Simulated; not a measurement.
## HfOs under a change: tensor shear ε_xy = +3.81 %

The reference is HfOs in the CsCl type structure (space group Pm-3m, No. 221; a = 3.2241 Å; relaxed with 0.1 eV smearing). Axes: x, y, z lie along the cube axes.

The change: tensor shear ε_xy = +3.81 % (engineering shear γ = 0.0762), atoms relaxed at fixed cell.

The values are results of DFT with PBEsol, PAW potentials and a 420 eV plane-wave cutoff, without spin-orbit coupling, not measurements. k-mesh 18×18×18 (Γ-centred); smearing 0.1 eV (Fermi–Dirac).

The volume per atom falls by 0.024 Å³, from 16.76 Å³ to 16.73 Å³ and the space group goes from Pm-3m (No. 221) to Cmmm (No. 65). The shortest interatomic distance falls by 0.070 Å, from 2.792 Å to 2.722 Å and the energy goes up by 35 meV/atom. The pressure (mean of the normal stresses, compression positive) goes from zero to 1.2 GPa and the band gap is still zero. The stress (xx, yy, zz, yz, xz, xy; compression positive) is (1.0, 1.0, 1.5, 0.0, 0.0, -8.8) GPa.

Cost of the whole job for the changed cell (relaxation, final SCF and bands): very roughly 60 core-seconds.

The cells carry an imposed strain or load. Whether these cells are dynamically stable was not tested. All final runs are without spin polarisation.
